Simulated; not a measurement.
Base system: Ti in the hcp (Mg type) structure (space group P6_3/mmc, No. 194).

```
CELL_PARAMETERS angstrom
      2.93591     0.00000     0.00000
     -1.46796     2.54258     0.00000
      0.00000     0.00000     4.63642
ATOMIC_POSITIONS crystal
  Ti 0.33333 0.66667 0.75000
  Ti 0.66667 0.33333 0.25000
```

Cartesian axes are those of the cell as printed.

Calculations: r2SCAN, no spin-orbit coupling.

For the base:

The pressure comes out as 0.0 GPa. The band gap is zero.

Modification: the cell is stretched by 0.21 % along y with no lateral relaxation; the atoms relax in the strained cell.

Question: Predict the new pressure.

Answer: The pressure (mean of the normal stresses, compression positive) goes from zero to -0.2 GPa.

Question: What does the calculation give for the energy relative to the base after the change?

Answer: The energy hardly moves.

Question: What does the calculation give for the band gap after the change?

Answer: The band gap remains zero.

Both cells were run on an 18×18×10 mesh; how far the single stress components and the small strain energy depend on it was not tested. Whether these cells are dynamically stable was not tested. All final runs are without spin polarisation.
